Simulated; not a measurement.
Start of a relaxation of (SrO)6/(BaO)6 rock salt (001) superlattice on SrO +1.0%:

```yaml
crystal:
  lattice:
    - [3.71033, 0.00000, 0.00000]
    - [0.00000, 3.71033, 0.00000]
    - [0.00000, 0.00000, 33.04238]
  atoms:
    - { symbol: Sr, position: [0.00000, 0.00000, 0.00000] }
    - { symbol: O, position: [0.50000, 0.50000, 0.00000] }
    - { symbol: Sr, position: [0.50000, 0.50000, 0.07806] }
    - { symbol: O, position: [0.00000, 0.00000, 0.07806] }
    - { symbol: Sr, position: [0.00000, 0.00000, 0.15613] }
    - { symbol: O, position: [0.50000, 0.50000, 0.15613] }
    - { symbol: Sr, position: [0.50000, 0.50000, 0.23419] }
    - { symbol: O, position: [0.00000, 0.00000, 0.23419] }
    - { symbol: Sr, position: [0.00000, 0.00000, 0.31226] }
    - { symbol: O, position: [0.50000, 0.50000, 0.31226] }
    - { symbol: Sr, position: [0.50000, 0.50000, 0.39032] }
    - { symbol: O, position: [0.00000, 0.00000, 0.39032] }
    - { symbol: Ba, position: [0.00000, 0.00000, 0.47366] }
    - { symbol: O, position: [0.50000, 0.50000, 0.47366] }
    - { symbol: Ba, position: [0.50000, 0.50000, 0.56226] }
    - { symbol: O, position: [0.00000, 0.00000, 0.56226] }
    - { symbol: Ba, position: [0.00000, 0.00000, 0.65086] }
    - { symbol: O, position: [0.50000, 0.50000, 0.65086] }
    - { symbol: Ba, position: [0.50000, 0.50000, 0.73946] }
    - { symbol: O, position: [0.00000, 0.00000, 0.73946] }
    - { symbol: Ba, position: [0.00000, 0.00000, 0.82806] }
    - { symbol: O, position: [0.50000, 0.50000, 0.82806] }
    - { symbol: Ba, position: [0.50000, 0.50000, 0.91667] }
    - { symbol: O, position: [0.00000, 0.00000, 0.91667] }
```

Level of theory: PBE (plane waves to 420 eV, PAW). Spin–orbit coupling is left out. Its k-point mesh 7×7×1, Fermi–Dirac width 0.01 eV.

Held fixed: cell quantities a, b, angles; free forces relaxed under 0.02 eV/Å.

Q: What does it relax into, and how much energy is released?

A: The energy falls by 0.073 eV, and the end has space group P4/nmm, which the start had and the run cannot lower.

```yaml
crystal:
  lattice:
    - [3.71033, 0.00000, 0.00000]
    - [0.00000, 3.71033, 0.00000]
    - [0.00000, 0.00000, 33.26077]
  atoms:
    - { symbol: Sr, position: [0.00000, 0.00000, 0.00115] }
    - { symbol: O, position: [0.50000, 0.50000, 0.00119] }
    - { symbol: Sr, position: [0.50000, 0.50000, 0.07871] }
    - { symbol: O, position: [0.00000, 0.00000, 0.07867] }
    - { symbol: Sr, position: [0.00000, 0.00000, 0.15634] }
    - { symbol: O, position: [0.50000, 0.50000, 0.15636] }
    - { symbol: Sr, position: [0.50000, 0.50000, 0.23398] }
    - { symbol: O, position: [0.00000, 0.00000, 0.23396] }
    - { symbol: Sr, position: [0.00000, 0.00000, 0.31161] }
    - { symbol: O, position: [0.50000, 0.50000, 0.31165] }
    - { symbol: Sr, position: [0.50000, 0.50000, 0.38918] }
    - { symbol: O, position: [0.00000, 0.00000, 0.38914] }
    - { symbol: Ba, position: [0.00000, 0.00000, 0.47162] }
    - { symbol: O, position: [0.50000, 0.50000, 0.46719] }
    - { symbol: Ba, position: [0.50000, 0.50000, 0.56252] }
    - { symbol: O, position: [0.00000, 0.00000, 0.56694] }
    - { symbol: Ba, position: [0.00000, 0.00000, 0.64982] }
    - { symbol: O, position: [0.50000, 0.50000, 0.64543] }
    - { symbol: Ba, position: [0.50000, 0.50000, 0.74051] }
    - { symbol: O, position: [0.00000, 0.00000, 0.74489] }
    - { symbol: Ba, position: [0.00000, 0.00000, 0.82780] }
    - { symbol: O, position: [0.50000, 0.50000, 0.82338] }
    - { symbol: Ba, position: [0.50000, 0.50000, 0.91870] }
    - { symbol: O, position: [0.00000, 0.00000, 0.92313] }
```
